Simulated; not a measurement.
A 72-atom cell of Si on the Sn site in orthorhombic SnSe, charge +2, off equilibrium (a step of a relaxation). Calculation: PBE-D3(BJ), PAW (plane waves to 420 eV). 2×2×2 shifted k-points, no spin polarisation. The relaxation began from host sites, with small random moves.

```
72
Lattice="11.504 0.000 0.000 0.000 12.513 0.000 0.000 0.000 13.143" Properties=species:S:1:pos:R:3 pbc="T T T"
Si     1.596     1.041     0.435
Sn     4.415     3.107     2.677
Sn     7.150     1.043     1.713
Sn    10.142     3.135     3.890
Se     1.647     2.935     2.163
Se     4.005     1.047     0.191
Se     7.380     3.128     4.202
Se     9.909     1.050     1.998
Sn     1.367     1.043     4.901
Sn     4.379     3.124     7.088
Sn     7.122     1.044     6.083
Sn    10.126     3.135     8.292
Se     1.606     3.142     6.758
Se     4.143     1.043     4.574
Se     7.354     3.128     8.584
Se     9.892     1.047     6.413
Sn     1.345     1.049     9.358
Sn     4.347     3.141    11.436
Sn     7.109     1.046    10.468
Sn    10.198     3.070    12.677
Se     1.578     3.151    11.190
Se     4.113     1.045     8.971
Se     7.388     3.122    12.970
Se     9.890     1.040    10.762
Sn     1.390     5.189     0.414
Sn     4.388     7.308     2.652
Sn     7.146     5.207     1.701
Sn    10.133     7.303     3.888
Se     1.626     7.299     2.312
Se     4.158     5.221     0.183
Se     7.364     7.300     4.207
Se     9.922     5.220     2.008
Sn     1.363     5.211     4.862
Sn     4.373     7.299     7.076
Sn     7.113     5.212     6.086
Sn    10.128     7.303     8.302
Se     1.598     7.306     6.708
Se     4.121     5.205     4.522
Se     7.359     7.300     8.605
Se     9.879     5.219     6.411
Sn     1.347     5.208     9.291
Sn     4.380     7.306    11.431
Sn     7.121     5.200    10.478
Sn    10.138     7.293    12.643
Se     1.603     7.300    11.176
Se     4.118     5.220     8.961
Se     7.373     7.303    12.966
Se     9.890     5.184    10.794
Sn     1.389     9.412     0.413
Sn     4.418    11.490     2.679
Sn     7.144     9.397     1.700
Sn    10.148    11.480     3.891
Se     1.648    11.668     2.162
Se     4.158     9.387     0.183
Se     7.383    11.474     4.202
Se     9.920     9.390     2.013
Sn     1.357     9.396     4.867
Sn     4.375    11.477     7.087
Sn     7.110     9.390     6.084
Sn    10.127    11.475     8.294
Se     1.603    11.464     6.767
Se     4.117     9.402     4.529
Se     7.354    11.473     8.586
Se     9.877     9.385     6.415
Sn     1.353     9.382     9.284
Sn     4.346    11.462    11.433
Sn     7.126     9.399    10.478
Sn    10.199    11.525    12.674
Se     1.577    11.446    11.177
Se     4.122     9.381     8.963
Se     7.390    11.479    12.967
Se     9.894     9.405    10.793
```

Which atoms (counted from 1) feel the largest forces, and how much energy is released by the end of this relaxation?


```tsv
atom	Fx	Fy	Fz	size (eV/Å)
Si1	0.08	0.00	0.57	0.58
Se6	0.16	-0.01	-0.24	0.28
Sn25	0.04	0.00	0.22	0.23
Sn49	0.03	0.00	0.22	0.22
Sn17	-0.06	-0.01	-0.21	0.22
```
Relaxation lowers the energy by 0.20 eV.
